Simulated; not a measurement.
As vacancy (V_As) in TaAs (I4_1md) (start: the As site; 72-site cell, 4×4×3 shifted sampling), As-rich (Δμ(As) = 0.00 eV; only phases computed here count, gases as isolated molecules at 0 K). These are PBE, PAW (plane waves to 420 eV) values and carry that method's errors. In charge state 0 (not spin-polarised) the formation energy is 4.16 eV. The crystal has 2.84 × 10^22 As sites per cm³.

**Question.** Estimate the equilibrium concentration at 1100 K in the dilute limit, leaving out vibrational entropy and degeneracy.

**Answer.** kT = 0.0948 eV; c = N exp(−E_f / kT) = 2.84 × 10^22 × exp(−43.9) ≈ 2 × 10^3 cm^-3. An error of 0.2 eV in E_f moves this by a factor of 8.
